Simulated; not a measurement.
Results of HSE06 (plane waves, PAW) for BaS3 (P-42₁m, No. 113).

Settings: plane-wave cutoff 460 eV, 4×4×6 k mesh (along the axes of the cell as run), Fermi–Dirac smearing 0.01 eV, scalar-relativistic PAW data made under PBE.

Cell (relaxed at this level):

Space group P-42₁m (No. 113); a = b = 6.912 Å, c = 4.209 Å, α = β = γ = 90.00°

```tsv
atom	site	symmetry	x	y	z
Ba	2a	-4..	0.0000	0.0000	0.0000
S	2c	2.mm	0.0000	0.5000	0.2085
S	4e	..m	0.1784	0.3216	0.4724
```

Question: Give the computed band gap.

Answer: 
- band gap = 2.48 eV

Spin–orbit coupling is not included.

The computed numbers hold no vibrational or temperature effects.
